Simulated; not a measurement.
Given:

End structure of the (110) surface of tetragonal SrTiO3 in its 1x1 cell (cut with top plane 2 O + 2 Sr, bottom plane 2 O + 2 Sr), relaxed from an ideal cut (the real face may reconstruct), outermost plane spacing 1.79 Å in the ideal cut (one of several cuts of this face), with 2 Sr, 2 O a cell over the bulk's ratio:

```xyz
34
Lattice="5.5685 0.0000 0.0000 0.0263 5.5684 0.0000 0.0000 0.0000 28.0000" Properties=species:S:1:pos:R:3 pbc="T T T"
O      2.8861     2.6952     8.0918
O      5.4798     0.0891     8.0918
Sr     2.8216     0.0371     8.3076
Sr    -0.0241     2.7471     8.3076
O      1.4119     4.1763     9.9284
O      4.1961     4.1763    10.0480
O      1.3987     1.3921    10.0480
Ti     2.7939     2.7877    10.0044
Ti     0.0035    -0.0035    10.0044
O      4.1829     1.3921    10.1619
O      0.1143     5.4800    12.0340
O      2.7094     2.8726    12.0340
Sr     0.0155     2.7866    12.0765
Sr     2.7819    -0.0023    12.0765
O      4.1829     1.3921    13.8763
O      1.3987     1.3921    14.0000
O      4.1961     4.1763    14.0000
Ti     0.0000     0.0000    14.0000
Ti     2.7974     2.7842    14.0000
O      1.4119     4.1763    14.1237
O      2.8854     2.6958    15.9660
O      5.4805     0.0884    15.9660
Sr     2.7866     0.0023    15.9235
Sr     0.0108     2.7819    15.9235
O      1.4119     4.1763    17.8381
O      4.1961     4.1763    17.9520
O      1.3987     1.3921    17.9520
Ti     2.8009     2.7807    17.9956
Ti    -0.0035     0.0035    17.9956
O      4.1829     1.3921    18.0716
O      0.1150     5.4794    19.9082
O      2.7088     2.8733    19.9082
Sr     0.0505     2.8214    19.6924
Sr     2.7469    -0.0371    19.6924
```

Slab: 34 atoms, O20Sr8Ti6, 11.8 Å thick at the start; k 5x5x1, smearing 0.025 eV, dipole-corrected; all atoms relaxed; symmetry of the start imposed; no spin, no spin-orbit, no U.

**Question.** Estimate the ionisation potential (bulk valence edge below the top vacuum level) that PBE returns for this input.

**Answer.** 4.01 eV
